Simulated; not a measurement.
The parent structure is Bi2Te3 in the Bi2Te3 type structure (space group R-3m, No. 166; a = 4.387 Å, c = 30.286 Å (hexagonal axes)). Axes: x lies along a and z along c of the hexagonal cell.

All numbers come from PBE-D3(BJ) (plane waves to 420 eV, PAW, no spin-orbit coupling).

It is then changed as follows: a pure shear with ε_xz = ε_zx = 0.0367, atoms relaxed at fixed cell.

**Question.** Predict the stress tensor and what it implies for the stiffness.

**Answer.** Stress of the strained cell less that of the base (GPa, compression positive):
```
   0.79    1.15   -2.12
   1.15    0.21   -0.70
  -2.12   -0.70    1.08
```

Then −Δσ/γ with γ = 2ε = 0.0734 gives secant stiffness values (nonlinear terms included at this strain): C55 ≈ 29 GPa.

As a check, the harmonic strain energy −½ V₀ Δσ:ε is 16 meV/atom; the computed energy rise is 18 meV/atom.

Stability against distortions was not tested.

The program is a code for electronic structure.
